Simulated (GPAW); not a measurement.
# Short convergence ladders for Nb (Im-3m, 1 atom in the cell)

```yaml
crystal:
  lattice:
    - [-1.65825, 1.65825, 1.65825]
    - [1.65825, -1.65825, 1.65825]
    - [1.65825, 1.65825, -1.65825]
  atoms:
    - { symbol: Nb, position: [0.00000, 0.00000, 0.00000] }
```

Base method: PBE, GPAW PAW datasets PBE (gpaw-data 1.0.1) (plane waves; GPAW).

Base settings: mode = pw; ecut = 600 eV; xc = PBE; kpts = 5 5 5; mesh shift (steps) = 0 0 0; occupations.name = fermi-dirac; occupations.width = 0.1 eV; nbands = -5; convergence.density = 1e-05 e/electron; convergence.energy = 1e-05 eV/electron.

The count of work is k-points × plane waves × bands × iterations; it is no time. 

**The cutoff for other potential files**

In this ladder: setups = {Nb: 5}.

The second cell is the first with its lattice scaled by 0.98.

The mesh stays at the base's, so the ladder's end is converged at best in this setting alone.

Only quantities that move along the ladder and can be compared are tabulated.

| ecut | free energy less the last step's (meV/atom) | energy of the compressed cell less the first (meV/atom) | pressure (GPa) | count of work / last |
|---|---|---|---|---|
| 270 eV | 18.39 | 34.54 | -0.85 | 0.093 |
| 330 eV | 8.98 | 34.81 | -0.20 | 0.12 |
| 420 eV | 6.32 | 34.55 | -0.33 | 0.18 |
| 510 eV | 3.36 | 34.79 | -0.18 | 0.22 |
| 600 eV | 2.96 | 34.80 | -0.21 | 0.27 |
| 720 eV | 0.83 | 34.88 | -0.22 | 0.36 |
| 900 eV | 0.03 | 34.82 | -0.18 | 0.78 |
| 1200 eV | 0.00 | 34.82 | -0.17 | 1.0 |

Coarsest ecut that holds the free energy within 1 meV/atom of the last step, with all finer ones: 720 eV, at 0.36 of the last step's count of work; the step before is off by 3.0 meV/atom.

Coarsest ecut that holds the energy of the compressed cell less the first within 0.2 meV/atom of the last step, with all finer ones: 510 eV, at 0.22 of the last step's count of work; the step before is off by 0.28 meV/atom.

Coarsest ecut that holds the pressure within 0.5 GPa of the last step, with all finer ones: 330 eV, at 0.12 of the last step's count of work; the step before is off by 0.68 GPa.

The energy difference between the two cells stays within 1 meV/atom of the last step's from 270 eV on, the total only from 720 eV on: much of the error is common to both cells and cancels.

Two neighbours can agree and both be off: 510 eV and 600 eV differ by 0.39 meV/atom in the free energy, yet lie 3.36 and 2.96 meV/atom from the last step.

**The relaxed cell against the cutoff**

In this ladder: optimizer = BFGS; fmax = 0.02 eV/Å.

The mesh stays at the base's, so the ladder's end is converged at best in this setting alone.

```csv
ecut,relaxed volume (Å³/atom),relaxation steps
300 eV,17.664,2
360 eV,17.877,2
420 eV,17.954,2
510 eV,17.981,2
600 eV,17.991,2
720 eV,17.994,2
900 eV,17.996,2
1200 eV,17.995,2
```

Coarsest ecut that holds the relaxed volume within 0.018 Å³/atom of the last step, with all finer ones: 510 eV; the step before is off by 0.041 Å³/atom.

At the lowest cutoff the cell relaxes to a volume 1.8 % smaller than at the highest.

On the base run: the starting cell has typed, rounded lattice constants, without a prior relaxation at this level. Its lattice was rescaled by up to half a per cent. Spin polarisation is off. Without a gap this mesh is coarse (it stands for a supercell whose shortest vector is 14 Å).
